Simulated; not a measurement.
The reference is HfSi (space group Pnma, No. 62; a = 6.900 Å, b = 3.792 Å, c = 5.249 Å). Axes: x, y, z lie along a, b, c of the conventional cell.

Computed with PBE/PAW, without spin-orbit coupling, earlier PAW set.

Strains are applied to the cell and any free atomic positions relax; under biaxial strain the out-of-plane vector relaxes too.

One change was made to it. Results:

```csv
quantity,base,after
"pressure (mean of the normal stresses, compression positive)",0.0 GPa,7.0 GPa
volume per atom,17.17 Å³,16.44 Å³
band gap,zero,zero
```

Q: Which change produced these results?
A. biaxial strain +2.27 %, plane normal [001], relaxed out of plane
B. isotropic strain −0.83 %
C. biaxial strain −2.92 %, plane normal [001], relaxed out of plane

A: C, biaxial strain −2.92 %, plane normal [001], relaxed out of plane. For comparison, the pressure in the other runs: isotropic strain −0.83 % gives 3.9 GPa; biaxial strain +2.27 %, plane normal [001], relaxed out of plane gives -4.2 GPa.

Without a gap, meshes like the base's 7×12×9 leave anisotropic stresses uncertain by several tenths of a GPa, and small strain energies with them. No phonon test of stability was made. All final runs are without spin polarisation.
